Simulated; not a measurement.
**The (11-20) surface of corundum in its 1x1 cell (cut with top plane 3 O, bottom plane 3 O), relaxed from an ideal cut (the real face may reconstruct), outermost plane spacing 0.20 Å in the ideal cut (one of several cuts of this face), with 6 O a cell over the bulk's ratio, from a spin-polarised start**

Calculation: PBE (plane waves to 420 eV, PAW).

Model: 46-atom slab, Al16O30, 10.5 Å thick at the start, 5x4x1 mesh, Fermi-Dirac 0.025 eV, dipole correction, all atoms relaxed; start symmetry kept, larger cells not searched; spin-polarised from one start with parallel moments (other orders not tried), ending with about 12.0 μB a cell, a value that depends on the mesh; orders that need a larger cell were not tried, no spin-orbit, no U. The slab shows no gap over 0.04 eV on its mesh.

The work function of the top face comes out as 8.85 eV and the ionisation potential (bulk valence edge below the top vacuum level) comes out as 9.17 eV. The energy released by relaxation comes out as 0.68 eV and the cost is about 50 core-minutes (a rough figure).
